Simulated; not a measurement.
The parent structure is Mg2Sn (space group Fm-3m, No. 225; a = 6.818 Å; relaxed with 0.1 eV smearing). Axes: x, y, z lie along the cube axes.

The values are results of PBE/PAW, no spin-orbit coupling, not measurements.

Base values:

```
Quantity  Result
--------  ------
Band gap    zero
```

One thing is altered: compressive biaxial strain of 2.98 % in the plane normal to [001], as in epitaxy on a mismatched substrate; the out-of-plane cell vector and the atoms relax.

What does the calculation give for the energy relative to the base after the change?

The energy rises by 12 meV/atom.

Estimate the effect on the ratio −ε⊥/ε∥.

The ratio −ε⊥/ε∥ comes out as 0.73.

What does the calculation give for the band gap after the change?

The band gap is still zero.

Stability against distortions was not tested.
